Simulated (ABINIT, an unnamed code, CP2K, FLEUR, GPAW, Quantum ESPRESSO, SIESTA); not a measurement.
Code comparison for Al2CdS4 (I-4, 7 atoms in the cell)

Self-consistent single point.

```yaml
crystal:
  lattice:
    - [-2.79486, 2.79486, 5.08607]
    - [2.79486, -2.79486, 5.08607]
    - [2.79486, 2.79486, -5.08607]
  atoms:
    - { symbol: Al, position: [0.75000, 0.25000, 0.50000] }
    - { symbol: Al, position: [0.50000, 0.50000, 0.00000] }
    - { symbol: Cd, position: [0.00000, 0.00000, 0.00000] }
    - { symbol: S, position: [0.60110, 0.14559, 0.01519] }
    - { symbol: S, position: [0.85441, 0.86960, 0.45551] }
    - { symbol: S, position: [0.13040, 0.58591, 0.98481] }
    - { symbol: S, position: [0.41409, 0.39890, 0.54449] }
```

All programs got the same cell, k-point mesh and kind of occupations (some realise fixed ones as a very narrow smearing) (in the unnamed code's words: kpoints.mp_grid.grid = 6 6 6; scf.occupations.method = fixed); potentials, basis and cutoffs are each program's usual ones.

```tsv
code	model	pressure (GPa)	largest force (eV/Å)	gap on the mesh (eV)	k-points	cutoff
Quantum ESPRESSO	PBEsol, GBRV 1.5 ultrasoft (PBESOL) pseudopotentials	-0.57	0.172	2.686	36	40 Ry
GPAW	PBEsol, GPAW PAW datasets PBEsol (made by gpaw-setup)	-0.51	0.234	2.691	36	550 eV
CP2K	PBEsol, GPW, DZVP-MOLOPT-SR-GTH basis, GTH-PBE potentials (GTH_POTENTIALS)	0.38	0.244	2.659	112	grid 500 Ry
ABINIT	PBEsol, PAW (JTH v2.0 PBE PAW, files made for PBE)	-0.44	0.218	2.687	36	21 Ha
unnamed code	PBEsol, PAW files made with PBE	-0.59	0.192	2.696	36	420 eV
FLEUR	PBEsol, all-electron FLAPW (FLEUR), scalar-relativistic valence	–	0.198	2.707	36	Kmax 4 1/bohr
SIESTA	GGA PBEsol, numerical atomic orbitals DZP, PseudoDojo PBEsol standard norm-conserving potentials (rewritten from UPF to PSML)	-0.77	0.441	2.903	132	grid 400 Ry
```

A dash marks a value that a program does not give, or that is left out as unsure.

Gaps are read on the mesh.

The spread over the programs that give each value: pressure within 1.15 GPa; largest force within 0.269 eV/Å; gap on the mesh within 0.244 eV.

The starting cell comes from a database of computed structures (which also holds hypothetical and non-ambient phases and stackings), without a prior relaxation at this level.

Problem. Why do the programs differ, and what cannot be compared?

Solution. Differences of this kind can come from the potentials, where these differ, and from what each basis and cutoff leave unconverged. The valence holds different numbers of electrons (Quantum ESPRESSO 42, GPAW 42, CP2K 42, ABINIT 42, the unnamed code 50, FLEUR 48, SIESTA 50). The zero of total energies and Fermi levels follows the potentials and each program's conventions, so they are not compared here. CP2K and SIESTA use small atom-centred bases, whose incompleteness enters pressures, forces and empty levels differently from a plane-wave cutoff. FLEUR treats all electrons, but the usual bases taken here (sphere radii, linearisation, local orbitals, empty states) were not tested for convergence, so the values are no reference for the others. The unnamed code's pressure is given at a fixed set of plane waves, as the other plane-wave codes print theirs. The programs reduce the same mesh by symmetry to different extents, which changes the work and not the result. In the gap, SIESTA (by 0.214) lies more than 0.12 eV from the median of the plane-wave programs. In the force vectors, CP2K (by 0.157) and SIESTA (by 0.250) lie more than 0.08 eV/Å from the median of the plane-wave programs.

Keys are those of the unnamed code.
